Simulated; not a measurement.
Starting structure for O on the 1x1 (0001) surface of MoP (cut with top plane Mo), one in a 1x1 cell, started at the site 'bridge Mo-Mo (span 3.2 Å)'.

```yaml
crystal:
  lattice:
    - [3.24227, 0.00000, 0.00000]
    - [-1.62114, 2.80789, 0.00000]
    - [0.00000, 0.00000, 29.00000]
  atoms:
    - { symbol: Mo, position: [0.00000, 0.00000, 0.33802] }
    - { symbol: P, position: [0.66667, 0.33333, 0.38691] }
    - { symbol: Mo, position: [0.00000, 0.00000, 0.44476] }
    - { symbol: P, position: [0.66667, 0.33333, 0.50000] }
    - { symbol: Mo, position: [0.00000, 0.00000, 0.55524] }
    - { symbol: P, position: [0.66667, 0.33333, 0.61309] }
    - { symbol: Mo, position: [0.00000, 0.00000, 0.66198] }
    - { symbol: O, position: [0.00000, 0.50000, 0.71646] }
```

These are PBE (plane waves to 420 eV, PAW) values and carry that method's errors.

Set-up: 8 atoms, 9.4 Å thick at the start under the adsorbate (thin: gaps and levels are the slab's own); mesh 10x10x1; 0.1 eV smearing; dipole correction on; 3 atoms held, the rest relaxed; symmetry of the start imposed; no spin, no spin-orbit, no U, no dispersion correction. Held atoms (counted from 1): 1, 2, 3.

Problem. Which atoms move most when this structure relaxes, how far, and what energy is gained?

Solution. the energy falls by 1.86 eV. At the end it is bonded to Mo. In PBE it is, or lies within 0.03 eV of, the lowest of the starts that converged. Moves over a fifth of the largest (Å, atoms counted from 1):

| atom | Δx | Δy | Δz |
|---|---|---|---|
| O8 | -0.82 | -0.47 | -0.39 |

Path of the relaxation:

| step | E − E_final (eV) | largest force component (eV/Å) |
|---|---|---|
| 1 | 1.858 | 5.271 |
| 2 | 0.799 | 1.807 |
| 3 | 0.560 | 0.418 |
| 4 | 0.425 | 0.634 |
| 6 | 0.064 | 0.485 |
| 7 | 0.005 | 0.152 |
| 8 | 0.000 | 0.019 |
| 9 | 0.000 | 0.019 |
